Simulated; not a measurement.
Consider a periodic stack without vacuum, fcc Al (1 1 1) on zinc-blende BP (1 1 1) (film strained to the substrate, started from cuts of the bulks and a machine-learned relaxation; slabs B15P15 and Al16, which can lie off the formulas): substrate slab B15P15, film Al16, surface cells [[-1, 2], [-2, 1]] and [[0, -2], [2, -2]], film strained by -2.5 and -2.5 %, outermost planes B/P and Al/Al as cut, which need not be the usual terminations and can put a slab off its formula. Its start:

```xyz
46
Lattice="5.5706 0.0000 -0.0046 2.7853 4.8243 -0.0069 0.4458 -1.6296 22.7319" Properties=species:S:1:pos:R:3 pbc="T T T"
B      4.9275     4.1717     0.9941
B      2.1643     2.5449     1.0703
B      4.9397     0.9229     1.0161
B      5.8854     2.5875     3.6937
B      3.1056     0.9784     3.7241
B      3.1066     4.1971     3.6887
B      1.2625     0.9971     6.2979
B      6.8343     4.2127     6.2896
B      4.0485     2.6064     6.2953
B      2.1951    -0.6108     8.9056
B      2.1961     2.6046     8.9037
B      4.9807     0.9967     8.9018
B      5.9072     2.6140    11.4839
B      3.1228     0.9982    11.5458
B      5.9024    -0.6069    11.4885
P      5.8723     2.5436     1.6867
P      3.0849     0.9430     1.6977
P      3.0866     4.1635     1.6940
P      1.2438     0.9826     4.3351
P      6.8225     4.1922     4.3270
P      4.0359     2.5935     4.3327
P      4.9785     4.2151     6.9362
P      2.1926     2.6054     6.9410
P      4.9770     0.9979     6.9395
P      5.9092     2.6054     9.5459
P      3.1247     0.9968     9.5790
P      0.3394    -0.6104     9.5543
P      6.8113     1.0018    12.2056
P      4.0610    -0.6268    12.1952
P      4.0617     2.6303    12.2061
Al     2.9993     1.1993    14.4697
Al     5.8447     1.1921    14.6192
Al     4.3694     3.5602    14.6144
Al     7.1456     3.6607    14.6479
Al     5.7915    -0.4030    17.0024
Al     3.0018    -0.3928    17.0261
Al     7.1906     2.0003    17.0088
Al     4.3975     2.0096    16.9751
Al     5.7965     2.8232    19.4098
Al     3.0224     2.8323    19.4031
Al     4.4088     0.4228    19.3961
Al     1.6047     0.4020    19.4623
Al     3.0280     1.2570    21.6791
Al     5.8551     1.3504    21.8490
Al     1.7080    -1.1546    21.8667
Al     4.5574    -1.0655    21.7205
```

The start was prepared with a machine-learned potential, and the result is one local minimum, with the in-plane cell held and forces under 0.04 eV/Å; the film can end far from its bulk form.

Computed with PBE (plane waves to 420 eV, PAW). Scalar-relativistic, without spin–orbit coupling; the runs are not spin-polarised; PBE gaps are too small against experiment. Its k-point mesh 6×6×1, Fermi–Dirac width 0.05 eV.

### Question
Predict the relaxed interface.

### Answer
- interface area = 26.9 Å²
- period = 22.88 Å
- heights between the nearest atoms of the two slabs at the two interfaces = 2.40 and 1.99 Å
- Al–B contacts across the interfaces within 1.22 times the sum of covalent radii = 3, mean 2.30 Å
- Al–P contacts across the interfaces within 1.22 times the sum of covalent radii = 3, mean 2.53 Å
- estimate of the barrier = withheld, since the two interfaces are unlike
- slope of the mean potential energy in the substrate = +1.7 MV/cm × e
